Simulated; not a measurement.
Base system: Ba in the bcc (W type) structure (space group Im-3m, No. 229).

```xyz
1
Lattice="-2.5344 2.5344 2.5344 2.5344 -2.5344 2.5344 2.5344 2.5344 -2.5344" Properties=species:S:1:pos:R:3 pbc="T T T"
Ba     0.0000     0.0000     0.0000
```

The other end (x = 1) is Mg in the bcc (W type) structure (space group Im-3m, No. 229; a model cell, its experimental status unchecked): 22.53 Å³/atom, gap zero; this end may not be an ambient phase.

Calculations: Kohn–Sham DFT with the r2SCAN functional, run with PAW and 500 eV plane waves, without spin-orbit coupling.

Now apply this change: Mg replaces 25.0 % of the Ba, ordered in a cell of 4 atoms (starting symmetry R-3m) and fully relaxed.

Starting cell:

```xyz
4
Lattice="-2.3880 2.3880 2.3880 -2.3880 -7.1639 2.3880 7.1639 2.3880 2.3880" Properties=species:S:1:pos:R:3 pbc="T T T"
Mg     0.0000     0.0000     0.0000
Ba     4.7759     0.0000     4.7759
Ba     2.3880    -2.3880     2.3880
Ba     0.0000    -4.7759     4.7759
```

Task: How does this affect the deviation of the volume from the linear?

Result: The deviation of the volume from the linear (Vegard-type) interpolation amounts to -5.9 %.

Task: What does the calculation give for the mixing energy after the change?

Result: The mixing energy amounts to +0.10 eV/atom (to 0.01 eV only: unlike meshes or grids) (against an end that may be hypothetical).

These are small ordered cells, not random alloys; other orderings at the same x differ. Whether these cells are dynamically stable was not tested. This is not the structure that Mg has at room temperature and ambient pressure.
